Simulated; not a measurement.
What H interstitial (started 2.68 Å from the nearest host atom) does to PbSe

Base system: an 8-atom supercell of PbSe in the rock salt structure (space group Fm-3m, No. 225; a = 6.178 Å) at its relaxed geometry.

Modification: a neutral H interstitial (started 2.68 Å from the nearest host atom), atoms relaxed at fixed cell, starting from a slightly rattled geometry.

Method: r2SCAN, no spin-orbit coupling. k-mesh 4×4×4 (Γ-centred); smearing 0.01 eV (Fermi–Dirac).

The H stays near the centre of a small cube of four Pb and four Se atoms. Its four Se neighbours end 2.78 to 2.79 Å away, against 2.68 Å at the unrelaxed site. At the fixed cell, the pressure rises from 0.07 GPa without H to 0.52 GPa with it.

Final structure:

```yaml
crystal:
  lattice:
    - [-6.17802, 0.00000, 0.00000]
    - [0.00000, 0.00000, 6.17802]
    - [0.00000, 6.17802, 0.00000]
  atoms:
    - { symbol: Se, position: [0.98492, 0.99291, 0.98956] }
    - { symbol: Se, position: [0.50696, 0.99155, 0.50708] }
    - { symbol: Se, position: [0.50655, 0.51178, 0.98880] }
    - { symbol: Se, position: [0.98743, 0.51203, 0.51051] }
    - { symbol: Pb, position: [0.49356, 0.49652, 0.49418] }
    - { symbol: Pb, position: [0.00839, 0.49007, 0.00845] }
    - { symbol: Pb, position: [0.00366, 0.00690, 0.49279] }
    - { symbol: Pb, position: [0.49614, 0.00501, 0.00394] }
    - { symbol: H, position: [0.24640, 0.25351, 0.24928] }
```

In so small a cell the defect repeats every few ångströms: this is an ordered compound, not a dilute defect. The defect cell is spin-polarised and ends with 1.0 μB.
